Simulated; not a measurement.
MoSe2: biaxial strain −4.79 %, plane normal [001], relaxed out of plane

Take MoSe$_{2}$ in the 2H-MoS2 type structure (space group P6_3/mmc, No. 194; a = 3.305 Å, c = 13.096 Å; layered, stacked along the Cartesian z axis) as the base. Axes: x lies along a and z along c of the hexagonal cell.

Now apply this change: compressive biaxial strain of 4.79 % in the plane normal to [001], as in epitaxy on a mismatched substrate; the out-of-plane cell vector and the atoms relax.

Method: r2SCAN+rVV10, PAW, 500 eV (no SOC). Γ-centred 11×11×3 mesh, Fermi–Dirac width 0.05 eV.

```csv
quantity,base,changed,shift
volume per atom,20.65 Å³,19.17 Å³,-1.48 Å³
space group,P6_3/mmc (No. 194),P6_3/mmc (No. 194),–
shortest interatomic distance,2.528 Å,2.499 Å,-0.029 Å
"pressure (mean of the normal stresses, compression positive)",0.00 GPa,8.55 GPa,+8.55 GPa
band gap,0.98 eV,1.02 eV,+0.04 eV
gap character,"indirect, Γ → k = (0.182, 0.182, 0) in the run's primitive reciprocal basis","indirect, K → K–Γ (44 % along)",–
width of the top valence band,1.38 eV,1.05 eV,-0.33 eV
hole mass,"1.2 mₑ along c, 0.83 mₑ across (at Γ)","1.3 mₑ out of plane, 0.76 mₑ in plane (at K)",–
out-of-plane strain,–,+2.39 %,–
ratio −ε⊥/ε∥,–,0.50,–
```

Effective masses come from finite differences of ±0.01 Å⁻¹. Stability against distortions was not tested.
